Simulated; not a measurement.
```xyz
10
Lattice="3.2032 0.0000 0.0000 -1.6016 2.7740 0.0000 0.0000 0.0000 26.1692" Properties=species:S:1:pos:R:3 pbc="T T T"
Zr     0.0000     0.0000     0.0062
Zr     0.0000     1.8494     2.6280
Zr     0.0000     3.6987     5.2392
Zr     0.0000     0.0000     7.8492
Zr     0.0000     1.8494    10.4677
Zr     0.0000     3.6987    13.0862
Zr     0.0000     0.0000    15.6962
Zr     0.0000     1.8494    18.3074
Zr     0.0000     3.6987    20.9292
Zr     0.0000     1.8494    23.5523
```

All values below come from PBE (plane waves to 420 eV, PAW). Scalar-relativistic, without spin–orbit coupling. Its k-point mesh 27×27×5, Fermi–Dirac width 0.1 eV.

**Question.** This stack holds a planar fault. Which, and at what energy?

**Answer.** 1 × extrinsic fault in 3C of Zr (in a parent form that need not be the stable one), layers hccccccchc; about 35 mJ/m² each.
